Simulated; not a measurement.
## TiS2 under a change: pressure 1.8 GPa

Take TiS$_{2}$ in the CdI2 type structure (space group P-3m1, No. 164; a = 3.4100 Å, c = 5.7407 Å; layered, stacked along the Cartesian z axis) as the base.

It is then changed as follows: a hydrostatic pressure of 1.8 GPa.

Computed with Kohn–Sham DFT with the r2SCAN+rVV10 functional, run with PAW and 500 eV plane waves, spin-orbit coupling left out. Settings: 16×16×8 k-points, 0.05 eV Fermi–Dirac smearing.

```csv
quantity,base,changed,shift
volume per atom,19.27 Å³,18.43 Å³,-0.84 Å³
density,3.22 g/cm³,3.36 g/cm³,+0.147 g/cm³
c/a ratio,1.684,1.644,-0.0394
shortest interatomic distance,2.419 Å,2.410 Å,-0.0095 Å
enthalpy H = E + PV relative to the base's energy,–,+0.21 eV/atom,–
band gap,0.13 eV,zero,–
```

Load acts through the strain it causes; cell and atoms are relaxed under it. No phonon test of stability was made. All final runs are without spin polarisation. Gaps under 0.05 eV, about the width of the smearing, are given as zero. A zero or small gap of TiS2 can be the functional's error rather than a property of the material.
